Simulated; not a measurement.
Carrier properties of HfS$_{2}$ under load (space group P-3m1)

Consider the following.

```
CELL_PARAMETERS angstrom
      3.52787     0.00000     0.00000
     -1.76394     3.05523     0.00000
      0.00000     0.00000     5.58660
ATOMIC_POSITIONS crystal
  Hf 0.00000 0.00000 0.00000
  S  0.66667 0.33333 0.73694
  S  0.33333 0.66667 0.26306
```

Calculation: PBEsol+D3BJ with spin-orbit coupling, rigid bands (plane waves, PAW). Condition of this run: biaxial stress xx = yy = 1 GPa (compression positive) (the target of the relaxation). Cell: cell and atoms relaxed with PBEsol+d3bj, then loaded as said.

The band gap is 0.39 eV. The electron conductivity mass (300 K, dilute) is 0.38 (x), 0.38 (y), 1.12 (z) mₑ. The hole conductivity mass (300 K, dilute) is 1.71 (x), 1.71 (y), 0.21 (z) mₑ. The effective density of states N_c (300 K) is 4.5e19 cm⁻³. The effective density of states N_v (300 K) is 2.1e19 cm⁻³ and the density-of-states mass, electrons is 1.47 mₑ. The density-of-states mass, holes comes out as 0.89 mₑ and the Seebeck coefficient, n-type 1e19 cm⁻³, 300 K is -345 μV/K. The Seebeck coefficient, p-type 1e19 cm⁻³, 300 K is 286 μV/K and the best p-type power factor at 300 K for τ = 10 fs (best axis; densities from 1e16 to 1e21 cm⁻³ tried, whether or not they can be reached) is 12.8 μW/(cm·K²) at 3e19 cm⁻³.

Rigid bands; masses and Seebeck coefficients take one relaxation time τ for all states and one kind of carrier; polarons and phonon drag are left out. Geometry: cell and atoms relaxed with PBEsol+D3(BJ).

Computed structure with no diffraction record at hand here (it may be known, metastable or hypothetical): HfS2 under load (space group P-3m1). PBEsol with a dispersion correction tends to overbind, so the cell can be several per cent short, in bad cases over ten, which usually narrows a gap: HfS2 under load (space group P-3m1).
